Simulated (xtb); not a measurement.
xtb 6.7.1, GFN1-xTB: Sr(SH)(k2OAc)(dme) (CC1[O][Sr]2([SH])(<-[O]=1)<-[O](C)CC[O]->2C), 26 atoms. The geometry is a generated start, not checked to be a minimum at this level.

```json
{
 "run_flags": "--grad",
 "method": "GFN1-xTB",
 "--acc": "1 (default)",
 "--etemp (K)": "300 (default)",
 "basis_functions": "88",
 "valence_electrons": "70"
}
```

```xyz
26

Sr    -1.3535     1.1216    -0.1412
S      0.2856     2.8581    -1.5448
H      0.0313     4.0043    -0.9355
C     -2.0043    -0.8204     3.3227
C     -1.8810    -0.0365     2.0238
O     -2.2196    -0.5975     0.9658
O     -1.4384     1.1277     2.0750
H     -1.6755    -0.2092     4.1566
H     -3.0418    -1.1164     3.4560
H     -1.3966    -1.7185     3.2485
C      1.7891     0.8309     1.1776
O      0.8782     0.0122     0.4793
C      1.4609    -0.6353    -0.6264
C      0.3648    -1.4371    -1.3261
O     -0.5452    -0.6277    -2.0337
C     -0.0826    -0.2235    -3.3073
H      1.2377     1.2633     2.0132
H      2.1703     1.6328     0.5320
H      2.6303     0.2374     1.5572
H      2.2594    -1.3131    -0.2867
H      1.8912     0.1085    -1.3148
H     -0.2291    -1.9398    -0.5560
H      0.8119    -2.1813    -1.9978
H      0.7672     0.4601    -3.2414
H     -0.9083     0.2965    -3.7877
H      0.1982    -1.0970    -3.9082
```

One run each on 1 thread. Values of broydamp tried: 0.02, 0.05, 0.1, 0.2, 0.4 (default), 0.6, 0.8, 1.

Q: Which value of broydamp needs the fewest SCC iterations, and what happens away from it?

A: Fewest SCC iterations, within one of each other: 0.4 (default) with 12, 0.6 with 12. The count rises to 25 at 0.02. All converge to one solution.

```json
[
 {"broydamp": "0.02", "SCC iterations": "25", "end": "same solution"},
 {"broydamp": "0.05", "SCC iterations": "21", "end": "same solution"},
 {"broydamp": "0.1", "SCC iterations": "17", "end": "same solution"},
 {"broydamp": "0.2", "SCC iterations": "14", "end": "same solution"},
 {"broydamp": "0.4 (default)", "SCC iterations": "12", "end": "same solution"},
 {"broydamp": "0.6", "SCC iterations": "12", "end": "same solution"},
 {"broydamp": "0.8", "SCC iterations": "14", "end": "same solution"},
 {"broydamp": "1", "SCC iterations": "17", "end": "same solution"}
]
```
